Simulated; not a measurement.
**A computed series for AlN: response to strain**

Base system: AlN in the zinc blende structure (space group F-43m, No. 216).

```yaml
crystal:
  lattice:
    - [0.00000, 2.18488, 2.18488]
    - [2.18488, 0.00000, 2.18488]
    - [2.18488, 2.18488, 0.00000]
  atoms:
    - { symbol: Al, position: [0.00000, 0.00000, 0.00000] }
    - { symbol: N, position: [0.25000, 0.25000, 0.25000] }
```

Cartesian axes are those of the cell as printed.

Strains are applied to the cell and any free atomic positions relax; under biaxial strain the out-of-plane vector relaxes too.

All numbers come from r2SCAN (PAW; 500 eV plane waves; without spin-orbit coupling).

| case | out-of-plane strain | smallest direct gap | band gap |
|---|---|---|---|
| base | – | 4.84 eV | 3.94 eV |
| biaxial strain +0.50 %, plane normal [001], relaxed out of plane | [?] | [?] | [?] |
| biaxial strain +1.00 %, plane normal [001], relaxed out of plane | -1.07 % | 4.70 eV | 3.82 eV |
| biaxial strain +1.50 %, plane normal [001], relaxed out of plane | -1.63 % | 4.63 eV | 3.76 eV |
| biaxial strain +2.00 %, plane normal [001], relaxed out of plane | -2.21 % | 4.56 eV | 3.70 eV |
| biaxial strain +2.50 %, plane normal [001], relaxed out of plane | -2.80 % | 4.50 eV | 3.65 eV |
| biaxial strain +3.00 %, plane normal [001], relaxed out of plane | -3.40 % | 4.43 eV | 3.60 eV |

Question: What belongs in the blanks?

Answer: 
- biaxial strain +0.50 %, plane normal [001], relaxed out of plane, out-of-plane strain: -0.53 %
- biaxial strain +0.50 %, plane normal [001], relaxed out of plane, smallest direct gap: 4.77 eV
- biaxial strain +0.50 %, plane normal [001], relaxed out of plane, band gap: 3.88 eV

Stability against distortions was not tested. This is not the structure that AlN has at room temperature and ambient pressure.
